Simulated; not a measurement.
Subject: the strain energy of Zn, cell A over cell B. The value is E(A) − E(B), in meV per atom.

A: Zn (hcp, P6₃/mmc), 2 atoms in the cell, strained: lattice held at the given values, k-point mesh 20×20×9 on the run's own vectors.
```yaml
crystal:
  lattice:
    - [2.62081, 0.00000, 0.00000]
    - [-1.31041, 2.26969, 0.00000]
    - [0.00000, 0.00000, 5.11059]
  atoms:
    - { symbol: Zn, position: [0.00000, 0.00000, 0.00000] }
    - { symbol: Zn, position: [0.33333, 0.66667, 0.50000] }
```

B: Zn (hcp, P6₃/mmc), 2 atoms in the cell, strained: lattice held at the given values, k-point mesh 20×20×9 on the run's own vectors.
```xyz
2
Lattice="2.6643 0.0000 0.0000 -1.3322 2.3074 0.0000 0.0000 0.0000 4.9450" Properties=species:S:1:pos:R:3 pbc="T T T"
Zn     0.0000     0.0000     0.0000
Zn     0.0000     1.5383     2.4725
```

Computed with an electronic-structure code (plane waves, PAW), the program's default PAW set, cutoff 420 eV, 500 eV for r2SCAN. The structures are at rest with PBE+D3(BJ), within the held lattices; other levels are single points on them. Neutral cells; Fermi-Dirac smearing of at most 0.10 eV in the solids, energies taken to zero width. The lattices are those relaxed with PBE+D3(BJ) or held as stated, so at other levels the solids can be strained, which adds to the spread. A dispersion term (D3(BJ), or D4 for r2SCAN) was computed beside these levels and is taken off wherever the name lacks it. No zero-point or thermal terms.

### Question
What value does r2SCAN give?

### Answer
-6 meV/atom for A less B, so Zn (hcp, P6₃/mmc) (A) lies lower.

### Question
List the value at the remaining levels and say how far they part.

### Answer
```json
[
 {"Method": "PBE", "value (meV/atom)": "-1", "less r2SCAN": "5"},
 {"Method": "PBE+D3(BJ)", "value (meV/atom)": "-1", "less r2SCAN": "5"},
 {"Method": "r2SCAN+D4", "value (meV/atom)": "-6", "less r2SCAN": "0"}
]
```

The levels span 5 meV/atom, from r2SCAN (-6) to PBE (-1).

The program is an electronic-structure code.
